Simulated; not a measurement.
Terminations of the (0001) surface of hcp Ti, measured from the surface 'clean 1x1'. Atoms come from or go to: Ag: fcc Ag, Al: fcc Al, Au: fcc Au, C: graphite, Fe: bcc Fe, ferromagnetic, Ge: germanium, Mo: bcc Mo, Pd: fcc Pd, Re: hcp Re, Sb: rhombohedral Sb, Sn: beta tin, Ti: hcp Ti. ΔE is the energy of forming the row's surface from that one (negative: more stable at these reservoirs); the vacuum level's shift is aligned on the shared bottom. No zero-point or thermal terms. These are constructed structures in small cells; real faces may alloy, dewet or reconstruct in larger ones, and not all known structures of the face are among them. Slabs of about 12 Å with all that they carry, Fermi-Dirac smearing of 0.1 eV. Bottom of the slabs: a bare face, its two planes held. Relaxed from the named starts with such symmetry as they have, on meshes of like density; energies extrapolated to zero smearing; no spin-orbit coupling, no U. Spin-polarised runs, if any, are marked in brackets, and their order is one that fits the cell; the others, and the clean surface, ran without spin, so the Fe row's ΔE and work function also hold the effect of polarising the slab's outer Ti planes. A dash marks a value that is undefined for that row (no clear gap, or no work function of a gapped slab) or was not read reliably on its mesh.

All values below come from PBE (plane waves to 420 eV, PAW).

| surface | atoms added per 1x1 | ΔE per 1x1 (eV) | shift of the vacuum level (eV) | work function (eV) |
|---|---|---|---|---|
| a layer of Fe in place of the third plane [spin, 2.2 μB a cell, of which 1.1 on Fe and 0.5 on each outer Ti plane] | +1 Fe, -1 Ti | 0.11 | 0.01 | 4.28 |
| a pseudomorphic layer of Au in the host's stacking | +1 Au | ___ | -0.28 | 4.11 |
| a layer of Pd in place of the third plane | +1 Pd, -1 Ti | -0.86 | 0.02 | 4.42 |
| a pseudomorphic layer of Mo in the other hollow | +1 Mo | ___ | 0.36 | 4.74 |
| a pseudomorphic layer of Re in the host's stacking | +1 Re | 0.62 | 0.12 | 4.51 |
| (√3x√3)R30° surface alloy, Au on one Ti site of the top plane | +0.333 Au, -0.333 Ti | -0.45 | -0.20 | 4.18 |
| a layer of Ag in place of the second plane | +1 Ag, -1 Ti | 0.39 | -0.18 | 4.21 |
| (√3x√3)R30° layer of C, one a cell, on the site that continues the host's stacking | +0.333 C | -0.13 | -0.16 | 4.22 |
| (√3x√3)R30° surface alloy, Sb on one Ti site of the top plane | +0.333 Sb, -0.333 Ti | -0.87 | -0.39 | 4.00 |
| a layer of Al in place of the second plane | +1 Al, -1 Ti | -0.45 | -0.04 | 4.35 |
| (√3x√3)R30° layer of Sn, one a cell, on the site that continues the host's stacking | +0.333 Sn | ___ | 0.35 | 4.74 |
| a pseudomorphic layer of Ge in the host's stacking | +1 Ge | ___ | 0.54 | 4.92 |

Complete the blanks.


- a pseudomorphic layer of Au in the host's stacking, ΔE per 1x1 (eV): -0.93
- a pseudomorphic layer of Mo in the other hollow, ΔE per 1x1 (eV): 0.76
- (√3x√3)R30° layer of Sn, one a cell, on the site that continues the host's stacking, ΔE per 1x1 (eV): -0.33
- a pseudomorphic layer of Ge in the host's stacking, ΔE per 1x1 (eV): -0.70
